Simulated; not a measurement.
Take TiSi$_{2}$ (space group Cmcm, No. 63; a = 3.546 Å, b = 13.563 Å, c = 3.580 Å) as the base. Axes: x, y, z lie along a, b, c of the conventional cell.

Level of theory: plane-wave PAW DFT at the PBE level (unnamed code 420 eV), no spin-orbit coupling.

For the base:

```
Quantity                        Result
-----------------------------  -------
Shortest interatomic distance  2.404 Å
Pressure                       0.0 GPa
```

Now apply this change: the symmetric strain tensor [-0.0384 -0.0062 -0.0106; -0.0062 0.0195 0.0065; -0.0106 0.0065 0.0070], atoms relaxed at fixed cell.

Problem. How does this affect the shortest interatomic distance and pressure?

Solution. The shortest interatomic distance drops by 0.017 Å (2.404 Å → 2.387 Å); the pressure (mean of the normal stresses, compression positive) goes from zero to 2.9 GPa.

Whether these cells are dynamically stable was not tested. The final runs are not spin-polarised.
